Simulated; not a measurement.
Starting structure for the (001) surface of orthorhombic GeS in its 1x1 cell (cut with top plane Ge, bottom plane Ge), relaxed from an ideal cut (the real face may reconstruct), outermost plane spacing 1.00 Å in the ideal cut, with 2 Ge a cell over the bulk's ratio.

```
CELL_PARAMETERS angstrom
      3.68134     0.00000     0.00000
      0.00000    10.66119     0.00000
      0.00000     0.00000    28.00000
ATOMIC_POSITIONS crystal
  Ge 0.25000 0.87546 0.28768
  Ge 0.25000 0.37546 0.32345
  S  0.25000 0.15069 0.34368
  S  0.75000 0.84931 0.34523
  Ge 0.75000 0.62454 0.36545
  Ge 0.75000 0.12454 0.40123
  S  0.75000 0.34931 0.42145
  S  0.25000 0.65069 0.42300
  Ge 0.25000 0.87546 0.44322
  Ge 0.25000 0.37546 0.47900
  S  0.25000 0.15069 0.49923
  S  0.75000 0.84931 0.50077
  Ge 0.75000 0.62454 0.52100
  Ge 0.75000 0.12454 0.55678
  S  0.75000 0.34931 0.57700
  S  0.25000 0.65069 0.57855
  Ge 0.25000 0.87546 0.59877
  Ge 0.25000 0.37546 0.63455
  S  0.25000 0.15069 0.65477
  S  0.75000 0.84931 0.65632
  Ge 0.75000 0.62454 0.67655
  Ge 0.75000 0.12454 0.71232
```

These are PBE with D3(BJ) dispersion (plane waves to 420 eV, PAW) values and carry that method's errors.

Set-up: 22 atoms, Ge12S10, 11.9 Å thick at the start; mesh 7x3x1; 0.025 eV smearing; dipole correction on; all atoms relaxed; symmetry of the start imposed; no spin (no spin-polarised run to compare, though such a face may carry moments), no spin-orbit, no U.

Task: Which atoms move most when this structure relaxes, how far, and what energy is gained?

Result: the energy falls by 1.47 eV; 1 Ge–Ge and 6 Ge–S pairs of atoms became bonded and 4 Ge–S pairs came apart (each pair counted once, though some are bonded through two periodic images). The rebonding reaches the slab's middle, where Ge10 and Ge13 move by about 0.8 Å, so no bulk-like core is left: the moves and the energy are those of this thin Ge-rich slab, and a face on thick GeS may relax otherwise. Moves over a fifth of the largest (Å, atoms counted from 1):

```json
[
 {"atom": "S7", "Δx": "0.00", "Δy": "-0.03", "Δz": "-0.90"},
 {"atom": "S16", "Δx": "0.00", "Δy": "0.03", "Δz": "0.90"},
 {"atom": "Ge10", "Δx": "0.00", "Δy": "0.78", "Δz": "-0.15"},
 {"atom": "Ge13", "Δx": "0.00", "Δy": "-0.78", "Δz": "0.15"},
 {"atom": "Ge1", "Δx": "0.00", "Δy": "0.35", "Δz": "0.39"},
 {"atom": "Ge22", "Δx": "0.00", "Δy": "-0.35", "Δz": "-0.39"},
 {"atom": "S3", "Δx": "0.00", "Δy": "-0.39", "Δz": "-0.07"},
 {"atom": "S20", "Δx": "0.00", "Δy": "0.39", "Δz": "0.07"},
 {"atom": "Ge9", "Δx": "0.00", "Δy": "0.09", "Δz": "0.31"},
 {"atom": "Ge14", "Δx": "0.00", "Δy": "-0.09", "Δz": "-0.31"},
 {"atom": "Ge2", "Δx": "0.00", "Δy": "-0.22", "Δz": "0.21"},
 {"atom": "Ge21", "Δx": "0.00", "Δy": "0.22", "Δz": "-0.21"},
 {"atom": "S4", "Δx": "0.00", "Δy": "-0.01", "Δz": "0.24"},
 {"atom": "S19", "Δx": "0.00", "Δy": "0.01", "Δz": "-0.24"},
 {"atom": "Ge6", "Δx": "0.00", "Δy": "-0.19", "Δz": "0.04"},
 {"atom": "S11", "Δx": "0.00", "Δy": "0.11", "Δz": "-0.16"},
 {"atom": "S12", "Δx": "0.00", "Δy": "-0.11", "Δz": "0.16"},
 {"atom": "Ge17", "Δx": "0.00", "Δy": "0.19", "Δz": "-0.04"}
]
```

Path of the relaxation:

| step | E − E_final (eV) | largest force component (eV/Å) |
|---|---|---|
| 1 | 1.469 | 0.780 |
| 4 | 0.882 | 0.436 |
| 8 | 0.548 | 0.145 |
| 11 | 0.288 | 0.252 |
| 14 | 0.130 | 0.243 |
| 17 | 0.033 | 0.150 |
| 24 | 0.000 | 0.023 |
| 27 | 0.000 | 0.016 |
